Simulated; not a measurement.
ZnS: element substitutions

Take ZnS in the wurtzite structure (space group P6_3mc, No. 186; a = 3.782 Å, c = 6.208 Å) as the base.

Each row replaces one element on all its sites; cell and atoms are relaxed.

Levels (PAW, earlier PAW set): PBEsol (420 eV, no spin-orbit coupling); r2SCAN (500 eV, scalar-relativistic without spin-orbit coupling); PBEsol+SOC (420 eV, spin-orbit coupling included).

Band gaps by level, all at the geometries relaxed with PBEsol:

```csv
case,PBEsol,r2SCAN,PBEsol+SOC
base,2.15 eV,2.86 eV,2.13 eV
Zn → Zr,zero,zero,zero
Zn → Ag,zero,zero,zero
```

Single points use the geometry relaxed with PBEsol. The spin-orbit shifts are approximate. Stability against distortions was not tested. As relaxed here, ZrS and AgS are hypothetical phases, not in the database extracts checked. The runs without spin-orbit coupling are not spin-polarised. ZrS changed shape or symmetry markedly on relaxing and may have left the parent's structure type. Gaps under 0.05 eV, about the width of the smearing, are given as zero. The zero or small gap of ZrS can change with the level of theory.
